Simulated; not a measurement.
Consider a (001) superlattice of 4 unit cells of SrTiO3 and 4 of KNbO3 (both in the cubic perovskite type), in-plane lattice that of KNbO3; the cell holds Sr4O24Ti4K4Nb4 (KNbO3 held in this type, which need not be the stable form; untilted, as the cell's symmetry holds it, where a distortion can lie lower; the superlattice is tetragonal, P4mm, before and after relaxation; its length along the normal is relaxed, its in-plane lattice held).

Computed with PBE (plane waves to 420 eV, PAW). No spin–orbit coupling; the runs are not spin-polarised. Its k-point mesh 9×9×1, Fermi–Dirac width 0.05 eV.

Predict its period.

The period is 32.12 Å and the in-plane lattice vector is 4.026 Å. The strain of bulk SrTiO3 held on this lattice, in plane and along the normal is +2.29 %, then -1.33 % and the band offsets comes out as not given, since the middle of a layer isn't like its bulk (the averaged potential bends, or planes rumple or pair).
